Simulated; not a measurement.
# Response to strain in ZnS

Base system: ZnS in the zinc blende structure (space group F-43m, No. 216; a = 5.389 Å).

Strains are applied to the cell and any free atomic positions relax.

Level of theory: r2SCAN, PAW, cutoff 500 eV, scalar-relativistic without spin-orbit coupling.

Candidates:
(a) isotropic strain −2.00 %
(b) isotropic strain −0.50 %
(c) isotropic strain −1.50 %
(d) isotropic strain −1.00 %

Notes on the quantities. energy relative to the base: free energy F.

Task: Order them by energy relative to the base, highest first.

Result: (a) isotropic strain −2.00 % (+18 meV/atom), (c) isotropic strain −1.50 % (+10 meV/atom), (d) isotropic strain −1.00 % (+4.5 meV/atom), (b) isotropic strain −0.50 % (+1.1 meV/atom)

Whether these cells are dynamically stable was not tested.
